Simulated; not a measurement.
The starting structures come from a database of crystals and need not be the phases stable at ambient conditions.

By PBEsol, the system below comes out a metal.

```
Nb
1.0
    2.78114     0.00000     0.00000
    0.16093     4.66923     0.00000
   -0.75937    -1.89776     9.74095
Nb
7
Direct
  0.35250   0.78222   0.57125
  0.64750   0.21778   0.42875
  0.06076   0.34956   0.71360
  0.93924   0.65044   0.28640
  0.77679   0.92237   0.85667
  0.22321   0.07763   0.14333
  0.50000   0.50000   0.00000
```

Space group of this cell: P-1. The cell is taken as given; by PBEsol its mean pressure is -5.1 GPa.

Calculation: PBEsol (plane waves, PAW).

The current runs along the normal of the first two printed vectors; no spin-orbit coupling. Scaled by the factor s: both lengths across the current (ions clamped). The meshes follow the cell: 22×14×6 and 34×20 across at s = 0.98, 20×14×6 and 34×20 across at s = 1.00, 20×12×6 and 32×20 across at s = 1.02.

```csv
s,mean pressure (GPa),ballistic conductance per area (both spins) (× 10¹⁵ S/m²)
0.98,2.0,1.75
1.00,-5.1,1.67
1.02,-11.1,?
```

Question: Take the slope of the ballistic conductance per area (both spins) against ln s from the two given rows, extrapolate to s = 1.02, and say what the run there gives.

Answer: Slope = (1.75 − 1.67) / ln 0.98 = -3.96 × 10¹⁵ S/m². The line gives 1.67 + (-3.96) × ln 1.02 = 1.59 × 10¹⁵ S/m². The run gives 1.64 × 10¹⁵ S/m², 0.05 × 10¹⁵ S/m² over the line, 62 % of the predicted step.
